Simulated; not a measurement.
## Be2C: pressure series

Start from Be$_{2}$C (space group Fm-3m, No. 225).

Be2C is taken in the cubic space group Fm-3m (No. 225), Pearson symbol cF12. Cell: a = 4.311 Å, b = 4.311 Å, c = 4.311 Å, α = 90.00°, β = 90.00°, γ = 90.00°. Be on 8c is coordinated by 4 C at 1.867 Å. C on 4a has 8 Be at 1.867 Å (cubic). (Neighbours: up to the widest gap in distance over summed covalent radii, below 1.35, at either atom; cation-cation and far metal-metal contacts left out.)
(The calculation used a cell of 3 atoms; values per cell refer to that cell.)

Cell and atoms are relaxed at each pressure.

The values are results of plane-wave PAW DFT at the PBEsol level (unnamed code 420 eV), spin-orbit coupling left out, not measurements.

Notes on the quantities. enthalpy: H = E + PV relative to the base's energy; hole mass: degenerate bands, along [100].

```
change                 enthalpy  smallest direct gap  volume per atom                   hole mass
----------------  -------------  -------------------  ---------------  --------------------------
base                          –              4.12 eV          6.68 Å³  0.26, 0.26, 0.42 mₑ (at Γ)
pressure −2 GPa   -0.08 eV/atom           (withheld)       (withheld)  0.26, 0.26, 0.42 mₑ (at Γ)
pressure 0.3 GPa  +0.01 eV/atom              4.12 eV          6.67 Å³  0.26, 0.26, 0.42 mₑ (at Γ)
pressure 0.7 GPa  +0.03 eV/atom              4.12 eV          6.65 Å³  0.26, 0.26, 0.42 mₑ (at Γ)
pressure 1.5 GPa  +0.06 eV/atom              4.13 eV          6.63 Å³  0.26, 0.26, 0.42 mₑ (at Γ)
pressure 3 GPa    +0.12 eV/atom              4.14 eV          6.58 Å³  0.25, 0.25, 0.43 mₑ (at Γ)
pressure 5 GPa    +0.21 eV/atom              4.16 eV          6.52 Å³                           –
pressure 7.5 GPa  +0.31 eV/atom              4.18 eV          6.45 Å³  0.25, 0.25, 0.43 mₑ (at Γ)
pressure 10 GPa   +0.41 eV/atom              4.20 eV          6.38 Å³  0.25, 0.25, 0.44 mₑ (at Γ)
```

Question: Fill in the withheld entries from the trend.

Answer: 
- pressure −2 GPa, smallest direct gap: 4.10 eV
- pressure −2 GPa, volume per atom: 6.74 Å³

Load acts through the strain it causes; cell and atoms are relaxed under it. Effective masses come from finite differences of ±0.01 Å⁻¹. Whether these cells are dynamically stable was not tested. Competing high-pressure phases were not computed.
